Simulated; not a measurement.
Subject: the strain energy of GaN, cell A over cell B. The value is E(A) − E(B), in meV per atom.

A: GaN (wurtzite, P6₃mc), 4 atoms in the cell, strained: lattice held at the given values, k-point mesh 10×10×6 on the run's own vectors.
```
GaN
1.0
    3.38027     0.00000     0.00000
   -1.69013     2.92740     0.00000
    0.00000     0.00000     5.03659
Ga N
2 2
Direct
  0.66667   0.33333   0.49225
  0.33333   0.66667   0.99225
  0.66667   0.33333   0.88275
  0.33333   0.66667   0.38275
```

B: GaN (wurtzite, P6₃mc), 4 atoms in the cell, strained: lattice held at the given values, k-point mesh 11×11×6 on the run's own vectors.
```xyz
4
Lattice="3.1889 0.0000 0.0000 -1.5945 2.7617 0.0000 0.0000 0.0000 5.1924" Properties=species:S:1:pos:R:3 pbc="T T T"
Ga     1.5945     0.9206     2.5914
Ga     0.0000     1.8411     5.1876
N      1.5945     0.9206     4.5481
N      0.0000     1.8411     1.9519
```

Computed with an electronic-structure code (plane waves, PAW), its PAW set soft_1, cutoff 420 eV, 500 eV for r2SCAN. The structures are at rest with PBE, within the held lattices; other levels are single points on them. HSE06 runs on coarser k-point meshes, mended by the PBE difference between the two meshes. Neutral cells; Fermi-Dirac smearing of at most 0.05 eV in the solids, energies taken to zero width. The lattices are those relaxed with PBE or held as stated, so at other levels the solids can be strained, which adds to the spread. A dispersion term (D3(BJ), or D4 for r2SCAN) was computed beside these levels and is taken off wherever the name lacks it. Nuclei at rest; no vibrational terms. No phonons were computed, so the higher form may be unstable once its symmetry is let go.

**Question.** Predict the value from HSE06.

**Answer.** 105 meV/atom for A less B, so GaN (wurtzite, P6₃mc) (B) lies lower.

**Question.** What do the other levels give, and how wide is the spread?

**Answer.** 
```tsv
Method	value (meV/atom)	less HSE06
PBE	64	-41
r2SCAN	106	1
```

The levels shown span 42 meV/atom, from PBE (64) to r2SCAN (106).

The program is a code for electronic structure.
